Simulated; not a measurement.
For PbI₂ (model structure, from the 3R-MoS2 type, R3m, No. 160), PBE (PAW) gives:

- lattice constant a = 4.510 Å
- lattice parameter c = 24.582 Å
- enthalpy of formation = -0.595 eV/atom

Problem. What does PBE-D3(BJ) (plane waves, PAW) give for the same quantities?

Solution. 
- lattice constant a: 4.396 Å (decreases by 2.5 %)
- lattice parameter c: 22.135 Å (decreases by 10.0 %)
- formation enthalpy: -0.556 eV/atom (moves by +0.039 eV/atom)

Changes are worked out from the printed values.

Unless a cell is named, each level is at its own relaxed cell (PBE 48.12, PBE-D3(BJ) 41.17 Å³/atom). The PBE-D3(BJ) calculation warned that a distance in a relaxed geometry lies near a switch of the dispersion term, which can move the cell.

Levels without +SOC leave out spin–orbit coupling, which shifts energies and cells of such heavy elements.

The program's density-functional and Hartree–Fock values are scalar-relativistic unless marked +SOC, with PAW data made under PBE.

A model structure was made by putting elements into a prototype or built by hand; it is no filed structure, need not be a known phase, and can be a saddle point held by its symmetry.
